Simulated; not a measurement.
AlAs under load (space group Imm2), PBEsol with spin-orbit coupling, rigid bands run with an electronic-structure code. Condition of this run: uniaxial stress along [110] of -1 GPa (compression positive) (the target of the relaxation). Band gap 1.19 eV, N_c = 7.66e18 cm⁻³ and N_v = 1.17e19 cm⁻³ at 300 K, conductivity masses along z (a = (0.01, 2.85, 2.82) Å; b = (2.85, 0.01, 2.82) Å; c = (2.86, 2.86, 0.00) Å) of 0.558 mₑ (electrons) and 0.557 mₑ (holes). Take k_BT = 0.02585 eV.

### Question
Find the intrinsic carrier density and the intrinsic Fermi level.

### Answer
n_i = √(N_c N_v) exp(−E_g/2k_BT) = 9.47e18 × exp(−23.02) = 9.5e8 cm⁻³. The level lies (k_BT/2) ln(N_v/N_c) = 5 meV from mid-gap (positive towards the conduction band). Each 0.1 eV added to the gap lowers n_i by a factor of 6.9.

### Question
What thermal injection velocity √(2k_BT/πm) limits a ballistic channel along the direction named?

### Answer
7.20e6 cm/s for electrons and 7.21e6 cm/s for holes, a ratio of √(m_h/m_e) = 0.999, for dilute carriers.

### Question
A film of it is 2 nm thick, with its normal along the direction named. Estimate the confinement energies in an infinite well.

### Answer
ħ²π²/(2m t²) = 0.376 eV·nm²/(m/mₑ × t²) gives 168 meV for electrons and 169 meV for holes, so the gap would widen to about 1.53 eV. Finite barriers and nonparabolic bands lower this, and with several valleys or bands the heaviest mass along the normal sets the lowest level, not this average.

Rigid bands with the computed gap; masses take one relaxation time for all states.
